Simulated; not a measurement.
ZnS, response to strain

Base system: ZnS in the wurtzite structure (space group P6_3mc, No. 186).

```xyz
4
Lattice="3.8451 0.0000 0.0000 -1.9226 3.3300 0.0000 0.0000 0.0000 6.3057" Properties=species:S:1:pos:R:3 pbc="T T T"
Zn     1.9226     1.1100     6.3047
Zn     0.0000     2.2200     3.1519
S      1.9226     1.1100     3.9432
S      0.0000     2.2200     0.7904
```

Cartesian axes are those of the cell as printed.

Strains are applied to the cell and any free atomic positions relax; under biaxial strain the out-of-plane vector relaxes too.

All numbers come from PBE (PAW, no spin-orbit coupling).

Notes on the quantities. energy relative to the base: free energy F; pressure: mean of the normal stresses.

```csv
case,energy relative to the base,band gap,pressure,volume per atom,width of the top valence band
base,0 meV/atom,2.08 eV,0.00 GPa,20.18 Å³,2.03 eV
"biaxial strain +2.28 %, plane normal [001]",–,1.93 eV,-2.03 GPa,20.85 Å³,1.92 eV
isotropic strain −2.71 %,+32 meV/atom,2.45 eV,6.84 GPa,18.59 Å³,2.31 eV
isotropic strain −2.62 %,+29 meV/atom,2.44 eV,6.57 GPa,18.64 Å³,2.30 eV
isotropic strain −1.24 %,+6.3 meV/atom,2.25 eV,2.81 GPa,19.44 Å³,2.16 eV
tensor shear ε_yz = −0.98 %,+0.7 meV/atom,2.06 eV,0.00 GPa,20.18 Å³,–
```

No symmetry-breaking start was tried, so stability is untested.
